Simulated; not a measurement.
rock salt MgS, (110) cell, strained to SrO (held in plane at the lattice of SrO): strain -0.66 and -0.66 % in plane, +0.36 % along the normal after relaxing.

```
CELL_PARAMETERS angstrom
      3.67359     0.00000     0.00000
      0.00000     5.19525     0.00000
      0.00000     0.00000     3.71139
ATOMIC_POSITIONS crystal
  Mg 0.00000 0.00000 0.00000
  S  0.00000 0.50000 0.00000
  Mg 0.50000 0.50000 0.50000
  S  0.50000 0.00000 0.50000
```

Methods: PBE (plane waves to 420 eV, PAW); r2SCAN (plane waves to 500 eV, PAW); HSE06 (plane waves to 420 eV, PAW). Geometries and values that name no level are of the first. No spin–orbit coupling; PBE gaps are too small against experiment. Its k-point mesh 9×6×8, Fermi–Dirac width 0.01 eV. HSE06 ran on meshes of its own (6×4×5); its edges and gaps are taken over the mesh and over extra points off it, mostly where PBE has its edges.

All levels ran on one geometry.

```csv
level,mesh,gap (eV),valence edge over the mean potential (eV),conduction edge (eV)
PBE,9×6×8,2.70,3.56,6.27
r2SCAN,9×6×8,3.37,3.34,6.71
HSE06,6×4×5,3.72,2.90,6.62
```
